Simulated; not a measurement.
Start of a relaxation of (Hf,Zr)O2 alloy cell Hf5Zr3O16 (polar orthorhombic (Pca2_1) start), prepared with a machine-learned potential:

```xyz
48
Lattice="5.2971 0.0004 0.0000 0.0008 10.1500 0.0009 0.0000 0.0009 10.2114" Properties=species:S:1:pos:R:3 pbc="T T T"
Zr     2.8116     3.7426     1.3327
Hf     2.8173     3.7139     6.4320
Hf     2.8194     8.7741     1.3134
Hf     2.8202     8.8051     6.4472
Hf     5.1345     3.7262     3.8930
Zr     5.1340     3.7304     8.9699
Zr     5.1296     8.7901     3.8727
Hf     5.1292     8.7993     8.9887
Zr     2.4880     1.3515     3.8830
Hf     2.4788     1.3430     8.9845
Hf     2.4768     6.4229     3.8842
Hf     2.4812     6.4492     8.9842
Zr     0.1594     1.3437     1.3112
Hf     0.1693     1.3502     6.4440
Hf     0.1759     6.4331     1.3312
Zr     0.1631     6.4245     6.4263
O      4.5985     4.7483     0.5958
O      4.5861     4.7128     5.7033
O      4.5855     9.7766     0.5837
O      4.5655     9.8287     5.6986
O      3.3762     4.7439     3.1738
O      3.3490     4.7603     8.2253
O      3.3469     9.7948     3.1060
O      3.3681     9.8192     8.2488
O      0.7023     0.3457     3.1465
O      0.7063     0.3460     8.2570
O      0.7188     5.4143     3.1348
O      0.7239     5.4378     8.2557
O      1.9523     0.3197     0.5727
O      1.9179     0.3280     5.7158
O      1.9356     5.4403     0.5754
O      1.9459     5.3964     5.6735
O      1.4170     2.7381     2.6172
O      1.4443     2.7086     7.7007
O      1.4383     7.7800     2.5857
O      1.4409     7.8149     7.7144
O      1.2297     2.7102     0.0406
O      1.2068     2.7205     5.1702
O      1.2171     7.7954     0.0419
O      1.2398     7.7934     5.1514
O      3.8549     2.3451     0.0411
O      3.8744     2.3671     5.1633
O      3.8728     7.4248     0.0381
O      3.8467     7.4338     5.1564
O      4.0923     2.3704     2.6160
O      4.0669     2.3517     7.6969
O      4.0651     7.4084     2.5849
O      4.0748     7.4542     7.7130
```

Method: PBE (plane waves to 420 eV, PAW). No spin–orbit coupling. Its k-point mesh 4×2×2, Fermi–Dirac width 0.01 eV.

Held fixed: nothing of the cell; free forces relaxed under 0.03 eV/Å.

### Question
What does it relax into, and how much energy is released?

### Answer
The energy falls by 0.070 eV, and the end has space group P1.

```xyz
48
Lattice="5.3050 -0.0003 0.0001 -0.0006 10.1598 0.0006 0.0002 0.0006 10.2215" Properties=species:S:1:pos:R:3 pbc="T T T"
Zr     2.8187     3.7348     1.3285
Hf     2.8235     3.7252     6.4367
Hf     2.8213     8.7988     1.3189
Hf     2.8243     8.8108     6.4407
Hf     5.1384     3.7243     3.8820
Zr     5.1361     3.7349     8.9883
Zr     5.1363     8.8077     3.8781
Hf     5.1350     8.8082     8.9887
Zr     2.4881     1.3506     3.8811
Hf     2.4798     1.3501     8.9946
Hf     2.4814     6.4286     3.8833
Hf     2.4818     6.4417     8.9869
Zr     0.1622     1.3474     1.3176
Hf     0.1730     1.3529     6.4417
Hf     0.1734     6.4336     1.3273
Zr     0.1641     6.4302     6.4291
O      4.5927     4.7443     0.5946
O      4.5940     4.7344     5.7007
O      4.5901     9.8077     0.5852
O      4.5764     9.8277     5.7035
O      3.3782     4.7432     3.1593
O      3.3648     4.7524     8.2439
O      3.3580     9.8176     3.1274
O      3.3698     9.8239     8.2577
O      0.7090     0.3382     3.1460
O      0.7138     0.3435     8.2597
O      0.7228     5.4147     3.1381
O      0.7188     5.4298     8.2601
O      1.9418     0.3296     0.5833
O      1.9245     0.3349     5.7088
O      1.9382     5.4254     0.5805
O      1.9421     5.4130     5.6929
O      1.4407     2.7260     2.6146
O      1.4495     2.7211     7.7139
O      1.4491     7.7953     2.5982
O      1.4437     7.8162     7.7189
O      1.2079     2.7159     0.0489
O      1.2077     2.7271     5.1682
O      1.2089     7.8054     0.0472
O      1.2139     7.8020     5.1607
O      3.8532     2.3538     0.0500
O      3.8665     2.3591     5.1672
O      3.8638     7.4302     0.0458
O      3.8519     7.4385     5.1594
O      4.1021     2.3623     2.6114
O      4.0923     2.3550     7.7164
O      4.0939     7.4277     2.6005
O      4.0910     7.4445     7.7173
```
